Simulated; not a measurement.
# AlB2 under a change: pressure 3 GPa

Base system: AlB2 (space group P6/mmm, No. 191; a = 2.998 Å, c = 3.264 Å).

Modification: a hydrostatic pressure of 3 GPa.

The values are results of PBEsol, no SOC, not measurements. k-mesh 18×18×14 (Γ-centred); smearing 0.05 eV (Fermi–Dirac).

The volume per atom falls by 0.13 Å³ (8.47 Å³ → 8.34 Å³) and the density increases by 0.05 g/cm³, from 3.18 g/cm³ to 3.23 g/cm³. The lattice parameter a shrinks by 0.012 Å to 2.986 Å and the c/a ratio shrinks by 0.004 to 1.085. The shortest interatomic distance decreases by 0.007 Å, from 1.731 Å to 1.724 Å and the enthalpy H = E + PV relative to the base's energy amounts to +0.16 eV/atom. The band gap stays zero.

Final structure:

```
CELL_PARAMETERS angstrom
      2.98550     0.00000     0.00000
     -1.49275     2.58552     0.00000
      0.00000     0.00000     3.23967
ATOMIC_POSITIONS crystal
  Al 0.00000 0.00000 0.00000
  B  0.66667 0.33333 0.50000
  B  0.33333 0.66667 0.50000
```

Cost of the whole job for the changed cell (relaxation, final SCF and bands): roughly 20 core-seconds.

Load acts through the strain it causes; cell and atoms are relaxed under it. No phonon test of stability was made. All final runs are without spin polarisation. An odd electron count without spin: AlB2.
